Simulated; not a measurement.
A periodic model of amorphous Si30C12N24: The frame is taken from the quench, at a set temperature of 300 K (mean kinetic temperature of the stretch 340 K), run with the CHGNet potential and a short-range wall. N atoms were pushed apart under 1.9 Å during the dynamics, to hinder bonds among them. The volume is set by the preparation, not predicted. It is a model cell: composition and starting density were chosen by hand, and all elements were melted together. The stretch lasted under a few ps.

```xyz
66
Lattice="9.1388 0.0000 0.0000 0.0000 9.1388 0.0000 0.0000 0.0000 9.1388" Properties=species:S:1:pos:R:3 pbc="T T T"
Si     0.0275     3.4623     8.9102
Si     0.6130     7.2265     6.8992
Si     2.4515     6.4184     2.8690
Si     8.7969     6.9732     3.1433
Si     8.0897     6.1057     8.4708
Si     1.4861     0.9664     0.5575
Si     1.4076     5.8166     4.9647
Si     6.6607     2.1979     4.0183
Si     5.8286     8.6134     8.2904
Si     0.2421     0.0633     4.9691
Si     3.0799     4.0625     4.6285
Si     7.3156     4.6072     1.9897
Si     4.7560     6.4702     4.5443
Si     1.7965     7.1566     0.6481
Si     5.2196     3.9634     6.2942
Si     7.4735     9.1307     1.3587
Si     8.5444     0.7642     7.8849
Si     8.0475     4.8051     5.3503
Si     0.1290     3.6079     3.8699
Si     3.5040     6.2813     7.2572
Si     2.3080     2.8193     1.9019
Si     3.9523     0.0697     2.7399
Si     3.7969     3.0709     8.4895
Si     5.0952     3.9594     2.5026
Si     1.9578     1.1506     3.8903
Si     6.5140     6.8564     6.4851
Si     3.6586     1.3457     5.4263
Si     6.7265     8.8205     3.9170
Si     6.7475     2.3019     7.1221
Si     2.6821     0.3553     7.2218
C      5.7614     0.1141     0.8494
C      1.8774     3.0231     3.6520
C      8.3321     5.1868     3.4186
C      3.4584     8.1073     0.2368
C      4.4852     8.6912     1.0982
C      3.8738     8.1373     7.9706
C      3.8611     3.5227     1.1360
C      4.9903     5.7698     6.2994
C      0.8147     0.0180     6.8220
C      6.7374     3.3292     5.4059
C      8.9529     0.2366     0.4280
C      3.3451     4.8963     0.5232
N      3.7626     7.4204     3.4235
N      5.3095     0.7750     3.6889
N      6.8102     0.5709     7.3020
N      8.4124     2.5139     7.8275
N      3.3228     4.8697     8.3308
N      4.5824     4.8451     3.7727
N      0.2283     7.4054     4.7118
N      2.0926     6.3760     6.3845
N      7.9354     4.7134     0.3137
N      1.1129     7.2731     2.2160
N      0.5805     6.7547     8.6075
N      2.7508     1.5983     8.5510
N      0.8665     2.7163     1.0506
N      6.2960     7.5434     4.9504
N      6.6671     7.1784     8.2285
N      7.5435     7.9786     2.6286
N      0.6084     4.2919     5.4549
N      7.9128     0.8015     4.5665
N      3.7060     3.1550     5.8767
N      2.5797     5.6739     1.3177
N      2.5004     0.8752     2.1821
N      8.0708     6.0183     6.6924
N      5.4037     3.1828     7.7969
N      6.5498     3.0754     2.4432
```

Computed with PBE, scalar-relativistic without spin-orbit coupling (plane waves to 420 eV, PAW). Sampling: the zone centre alone; Fermi-Dirac width 0.02 eV; no spin polarisation.

Q: What static pressure (without the ions' kinetic part) does the frame have on this sampling and cutoff?

A: 5.16 GPa

Q: Give the DFT forces beside those of the CHGNet potential, and the mean absolute difference of the components.

A: 
```json
[
 {"atom": "Si1", "Fx": "-0.07", "Fy": "2.43", "Fz": "1.29", "Fx CHGNet": "0.22", "Fy CHGNet": "0.86", "Fz CHGNet": "1.43"},
 {"atom": "Si2", "Fx": "0.95", "Fy": "0.67", "Fz": "-0.06", "Fx CHGNet": "0.84", "Fy CHGNet": "0.23", "Fz CHGNet": "-0.09"},
 {"atom": "Si3", "Fx": "-0.50", "Fy": "-0.64", "Fz": "2.68", "Fx CHGNet": "-0.18", "Fy CHGNet": "-0.09", "Fz CHGNet": "0.72"},
 {"atom": "Si4", "Fx": "1.24", "Fy": "-0.97", "Fz": "-0.27", "Fx CHGNet": "0.83", "Fy CHGNet": "-0.21", "Fz CHGNet": "-0.15"},
 {"atom": "Si5", "Fx": "-0.33", "Fy": "0.47", "Fz": "0.92", "Fx CHGNet": "-0.39", "Fy CHGNet": "0.67", "Fz CHGNet": "0.48"},
 {"atom": "Si6", "Fx": "0.45", "Fy": "-0.10", "Fz": "0.88", "Fx CHGNet": "-0.51", "Fy CHGNet": "1.28", "Fz CHGNet": "0.68"},
 {"atom": "Si7", "Fx": "2.25", "Fy": "-1.90", "Fz": "-1.83", "Fx CHGNet": "0.32", "Fy CHGNet": "0.18", "Fz CHGNet": "-0.66"},
 {"atom": "Si8", "Fx": "2.74", "Fy": "-0.66", "Fz": "-1.89", "Fx CHGNet": "0.19", "Fy CHGNet": "-0.71", "Fz CHGNet": "-0.51"},
 {"atom": "Si9", "Fx": "-1.38", "Fy": "1.93", "Fz": "0.20", "Fx CHGNet": "-0.55", "Fy CHGNet": "1.12", "Fz CHGNet": "0.51"},
 {"atom": "Si10", "Fx": "1.13", "Fy": "-0.39", "Fz": "0.55", "Fx CHGNet": "0.65", "Fy CHGNet": "-0.18", "Fz CHGNet": "0.40"},
 {"atom": "Si11", "Fx": "-1.16", "Fy": "1.60", "Fz": "-1.40", "Fx CHGNet": "-0.43", "Fy CHGNet": "0.09", "Fz CHGNet": "-0.80"},
 {"atom": "Si12", "Fx": "-1.96", "Fy": "0.37", "Fz": "-0.34", "Fx CHGNet": "0.32", "Fy CHGNet": "0.23", "Fz CHGNet": "-0.28"},
 {"atom": "Si13", "Fx": "1.26", "Fy": "-0.07", "Fz": "-0.63", "Fx CHGNet": "0.53", "Fy CHGNet": "0.39", "Fz CHGNet": "-0.33"},
 {"atom": "Si14", "Fx": "-0.71", "Fy": "1.06", "Fz": "-0.36", "Fx CHGNet": "-0.04", "Fy CHGNet": "-0.27", "Fz CHGNet": "-0.07"},
 {"atom": "Si15", "Fx": "-0.85", "Fy": "0.16", "Fz": "-1.76", "Fx CHGNet": "-0.58", "Fy CHGNet": "0.32", "Fz CHGNet": "-0.49"},
 {"atom": "Si16", "Fx": "0.26", "Fy": "-0.02", "Fz": "-0.09", "Fx CHGNet": "0.28", "Fy CHGNet": "-0.23", "Fz CHGNet": "0.20"},
 {"atom": "Si17", "Fx": "0.33", "Fy": "-0.83", "Fz": "-0.14", "Fx CHGNet": "0.18", "Fy CHGNet": "-0.41", "Fz CHGNet": "0.06"},
 {"atom": "Si18", "Fx": "0.12", "Fy": "-1.41", "Fz": "0.34", "Fx CHGNet": "0.25", "Fy CHGNet": "-0.60", "Fz CHGNet": "0.11"},
 {"atom": "Si19", "Fx": "0.97", "Fy": "-2.30", "Fz": "-0.96", "Fx CHGNet": "1.14", "Fy CHGNet": "-0.40", "Fz CHGNet": "0.44"},
 {"atom": "Si20", "Fx": "1.79", "Fy": "1.30", "Fz": "0.19", "Fx CHGNet": "1.13", "Fy CHGNet": "0.23", "Fz CHGNet": "0.21"},
 {"atom": "Si21", "Fx": "1.14", "Fy": "0.51", "Fz": "2.04", "Fx CHGNet": "-0.08", "Fy CHGNet": "-0.61", "Fz CHGNet": "0.50"},
 {"atom": "Si22", "Fx": "1.74", "Fy": "-1.84", "Fz": "0.76", "Fx CHGNet": "0.78", "Fy CHGNet": "-1.28", "Fz CHGNet": "0.12"},
 {"atom": "Si23", "Fx": "0.83", "Fy": "-1.48", "Fz": "-0.36", "Fx CHGNet": "0.43", "Fy CHGNet": "-0.68", "Fz CHGNet": "-0.77"},
 {"atom": "Si24", "Fx": "0.57", "Fy": "0.53", "Fz": "-3.91", "Fx CHGNet": "-0.27", "Fy CHGNet": "-0.61", "Fz CHGNet": "-1.41"},
 {"atom": "Si25", "Fx": "-0.64", "Fy": "1.35", "Fz": "0.49", "Fx CHGNet": "0.09", "Fy CHGNet": "0.33", "Fz CHGNet": "0.07"},
 {"atom": "Si26", "Fx": "-0.72", "Fy": "-1.11", "Fz": "0.76", "Fx CHGNet": "-0.25", "Fy CHGNet": "-0.45", "Fz CHGNet": "0.68"},
 {"atom": "Si27", "Fx": "0.68", "Fy": "0.88", "Fz": "0.45", "Fx CHGNet": "0.31", "Fy CHGNet": "0.07", "Fz CHGNet": "0.16"},
 {"atom": "Si28", "Fx": "0.09", "Fy": "-0.04", "Fz": "0.99", "Fx CHGNet": "0.07", "Fy CHGNet": "-0.17", "Fz CHGNet": "0.68"},
 {"atom": "Si29", "Fx": "0.82", "Fy": "0.51", "Fz": "0.10", "Fx CHGNet": "0.58", "Fy CHGNet": "0.36", "Fz CHGNet": "0.21"},
 {"atom": "Si30", "Fx": "0.66", "Fy": "0.38", "Fz": "0.54", "Fx CHGNet": "0.04", "Fy CHGNet": "0.41", "Fz CHGNet": "0.55"},
 {"atom": "C31", "Fx": "-0.66", "Fy": "-0.68", "Fz": "-2.29", "Fx CHGNet": "-1.23", "Fy CHGNet": "-0.93", "Fz CHGNet": "-1.15"},
 {"atom": "C32", "Fx": "1.46", "Fy": "0.60", "Fz": "-1.41", "Fx CHGNet": "-0.12", "Fy CHGNet": "0.35", "Fz CHGNet": "-0.77"},
 {"atom": "C33", "Fx": "-0.22", "Fy": "1.25", "Fz": "-0.86", "Fx CHGNet": "-0.18", "Fy CHGNet": "0.11", "Fz CHGNet": "-0.31"},
 {"atom": "C34", "Fx": "0.31", "Fy": "0.84", "Fz": "1.58", "Fx CHGNet": "0.48", "Fy CHGNet": "0.34", "Fz CHGNet": "0.35"},
 {"atom": "C35", "Fx": "-0.93", "Fy": "-0.36", "Fz": "1.14", "Fx CHGNet": "0.19", "Fy CHGNet": "0.49", "Fz CHGNet": "0.29"},
 {"atom": "C36", "Fx": "-0.05", "Fy": "-1.73", "Fz": "-1.80", "Fx CHGNet": "-0.31", "Fy CHGNet": "-0.48", "Fz CHGNet": "-0.47"},
 {"atom": "C37", "Fx": "-1.11", "Fy": "1.73", "Fz": "-0.12", "Fx CHGNet": "-0.24", "Fy CHGNet": "1.31", "Fz CHGNet": "0.05"},
 {"atom": "C38", "Fx": "-0.30", "Fy": "0.89", "Fz": "-0.32", "Fx CHGNet": "-0.56", "Fy CHGNet": "0.44", "Fz CHGNet": "-0.33"},
 {"atom": "C39", "Fx": "-1.46", "Fy": "-1.32", "Fz": "-0.83", "Fx CHGNet": "-0.60", "Fy CHGNet": "-0.94", "Fz CHGNet": "-0.60"},
 {"atom": "C40", "Fx": "-0.63", "Fy": "0.90", "Fz": "3.39", "Fx CHGNet": "0.33", "Fy CHGNet": "0.19", "Fz CHGNet": "1.49"},
 {"atom": "C41", "Fx": "-0.34", "Fy": "0.32", "Fz": "-0.40", "Fx CHGNet": "0.83", "Fy CHGNet": "0.15", "Fz CHGNet": "-0.18"},
 {"atom": "C42", "Fx": "-1.23", "Fy": "-1.40", "Fz": "2.75", "Fx CHGNet": "-0.13", "Fy CHGNet": "-0.60", "Fz CHGNet": "1.74"},
 {"atom": "N43", "Fx": "0.30", "Fy": "1.19", "Fz": "1.14", "Fx CHGNet": "0.39", "Fy CHGNet": "0.55", "Fz CHGNet": "0.70"},
 {"atom": "N44", "Fx": "1.94", "Fy": "-0.03", "Fz": "-0.14", "Fx CHGNet": "0.70", "Fy CHGNet": "0.20", "Fz CHGNet": "0.36"},
 {"atom": "N45", "Fx": "1.04", "Fy": "0.57", "Fz": "0.11", "Fx CHGNet": "-0.05", "Fy CHGNet": "0.25", "Fz CHGNet": "-0.19"},
 {"atom": "N46", "Fx": "-1.87", "Fy": "-1.73", "Fz": "-1.68", "Fx CHGNet": "-1.27", "Fy CHGNet": "-0.92", "Fz CHGNet": "-1.43"},
 {"atom": "N47", "Fx": "0.25", "Fy": "-0.21", "Fz": "1.37", "Fx CHGNet": "-0.17", "Fy CHGNet": "-0.35", "Fz CHGNet": "-0.12"},
 {"atom": "N48", "Fx": "-1.94", "Fy": "1.01", "Fz": "1.43", "Fx CHGNet": "-0.83", "Fy CHGNet": "0.62", "Fz CHGNet": "0.82"},
 {"atom": "N49", "Fx": "0.45", "Fy": "0.69", "Fz": "1.82", "Fx CHGNet": "0.38", "Fy CHGNet": "0.22", "Fz CHGNet": "0.73"},
 {"atom": "N50", "Fx": "-2.00", "Fy": "2.27", "Fz": "0.29", "Fx CHGNet": "-0.91", "Fy CHGNet": "0.85", "Fz CHGNet": "0.24"},
 {"atom": "N51", "Fx": "0.83", "Fy": "-0.79", "Fz": "0.65", "Fx CHGNet": "0.21", "Fy CHGNet": "-0.35", "Fz CHGNet": "0.35"},
 {"atom": "N52", "Fx": "-0.78", "Fy": "1.07", "Fz": "-0.34", "Fx CHGNet": "-0.52", "Fy CHGNet": "0.22", "Fz CHGNet": "0.16"},
 {"atom": "N53", "Fx": "-0.56", "Fy": "-0.08", "Fz": "-0.87", "Fx CHGNet": "-0.38", "Fy CHGNet": "-0.08", "Fz CHGNet": "-0.61"},
 {"atom": "N54", "Fx": "-0.60", "Fy": "0.00", "Fz": "-1.13", "Fx CHGNet": "-0.07", "Fy CHGNet": "0.03", "Fz CHGNet": "-0.79"},
 {"atom": "N55", "Fx": "0.03", "Fy": "-0.77", "Fz": "-1.03", "Fx CHGNet": "0.33", "Fy CHGNet": "0.03", "Fz CHGNet": "-0.59"},
 {"atom": "N56", "Fx": "-1.97", "Fy": "-1.17", "Fz": "-0.15", "Fx CHGNet": "-0.68", "Fy CHGNet": "-0.45", "Fz CHGNet": "-0.15"},
 {"atom": "N57", "Fx": "1.11", "Fy": "-1.33", "Fz": "-0.05", "Fx CHGNet": "0.69", "Fy CHGNet": "-0.94", "Fz CHGNet": "-0.39"},
 {"atom": "N58", "Fx": "-0.89", "Fy": "0.71", "Fz": "-0.52", "Fx CHGNet": "-0.68", "Fy CHGNet": "0.47", "Fz CHGNet": "-0.38"},
 {"atom": "N59", "Fx": "-2.05", "Fy": "1.51", "Fz": "0.33", "Fx CHGNet": "-1.23", "Fy CHGNet": "0.23", "Fz CHGNet": "-0.16"},
 {"atom": "N60", "Fx": "-3.07", "Fy": "0.00", "Fz": "-0.81", "Fx CHGNet": "-1.63", "Fy CHGNet": "0.55", "Fz CHGNet": "-0.96"},
 {"atom": "N61", "Fx": "0.63", "Fy": "-2.15", "Fz": "0.30", "Fx CHGNet": "0.31", "Fy CHGNet": "-0.50", "Fz CHGNet": "0.00"},
 {"atom": "N62", "Fx": "1.61", "Fy": "-0.36", "Fz": "-2.26", "Fx CHGNet": "0.45", "Fy CHGNet": "0.06", "Fz CHGNet": "-0.80"},
 {"atom": "N63", "Fx": "-1.51", "Fy": "1.54", "Fz": "-0.17", "Fx CHGNet": "-0.58", "Fy CHGNet": "0.79", "Fz CHGNet": "0.00"},
 {"atom": "N64", "Fx": "0.64", "Fy": "-0.02", "Fz": "-0.83", "Fx CHGNet": "0.33", "Fy CHGNet": "-0.47", "Fz CHGNet": "-0.77"},
 {"atom": "N65", "Fx": "0.74", "Fy": "-1.16", "Fz": "0.90", "Fx CHGNet": "0.53", "Fy CHGNet": "-0.72", "Fz CHGNet": "0.79"},
 {"atom": "N66", "Fx": "1.11", "Fy": "-2.15", "Fz": "1.65", "Fx CHGNet": "0.34", "Fy CHGNet": "-0.60", "Fz CHGNet": "0.44"}
]
```
(forces in eV/Å)
Mean absolute difference 0.636 eV/Å against an r.m.s. DFT component of 1.21 eV/Å.
